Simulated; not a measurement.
TaC under a change: P = −2 GPa

Consider TaC in the rock salt structure (space group Fm-3m, No. 225; a = 4.476 Å).

The change: hydrostatic tension (P = −2 GPa).

Calculations: PBE/PAW, scalar-relativistic without spin-orbit coupling. Γ-centred 18×18×18 mesh, Fermi–Dirac width 0.05 eV.

```csv
quantity,base,changed,shift
volume per atom,11.21 Å³,11.28 Å³,+0.07 Å³
density,14.29 g/cm³,14.20 g/cm³,-0.09 g/cm³
lattice parameter a,4.476 Å,4.485 Å,+0.009 Å
shortest interatomic distance,2.238 Å,2.243 Å,+0.005 Å
enthalpy H = E + PV relative to the base's energy,–,-0.14 eV/atom,–
band gap,zero,zero,–
```

Final structure:

```yaml
crystal:
  lattice:
    - [0.00000, 2.24258, 2.24258]
    - [2.24258, 0.00000, 2.24258]
    - [2.24258, 2.24258, 0.00000]
  atoms:
    - { symbol: C, position: [0.00000, 0.00000, 0.00000] }
    - { symbol: Ta, position: [0.50000, 0.50000, 0.50000] }
```

No symmetry-breaking start was tried, so stability is untested.
